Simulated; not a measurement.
# Lu, pressure series

Take Lu in the hcp (Mg type) structure (space group P6_3/mmc, No. 194; a = 3.4451 Å, c = 5.3489 Å) as the base.

Cell and atoms are relaxed at each pressure.

Level of theory: PBEsol, PAW, 420 eV (spin-orbit coupling left out).

```json
[
 {"pressure (GPa)": "-2", "volume per atom (Å³/atom)": "28.689"},
 {"pressure (GPa)": "0", "volume per atom (Å³/atom)": "27.490"},
 {"pressure (GPa)": "0.9", "volume per atom (Å³/atom)": "27.021"},
 {"pressure (GPa)": "2.1", "volume per atom (Å³/atom)": "26.438"},
 {"pressure (GPa)": "4.5", "volume per atom (Å³/atom)": "25.423"},
 {"pressure (GPa)": "9", "volume per atom (Å³/atom)": "23.845"},
 {"pressure (GPa)": "15", "volume per atom (Å³/atom)": "22.160"},
 {"pressure (GPa)": "22.5", "volume per atom (Å³/atom)": "?"},
 {"pressure (GPa)": "30", "volume per atom (Å³/atom)": "19.344"}
]
```

Question: Fit the third-order Birch–Murnaghan form P(V) = (3B₀/2)[(V₀/V)^(7/3) − (V₀/V)^(5/3)]·[1 + (3/4)(B₀′ − 4)((V₀/V)^(2/3) − 1)] (squares taken in P) to the rows shown and predict the withheld row.

Answer: Least squares on the printed values gives V₀ = 27.501 Å³/atom, B₀ = 50.0 GPa, B₀′ = 3.2; this predicts 20.600 Å³/atom, and the run gives 20.561 Å³/atom, 0.039 lower.

Load acts through the strain it causes; cell and atoms are relaxed under it. Whether these cells are dynamically stable was not tested. No other phases were tried under pressure.
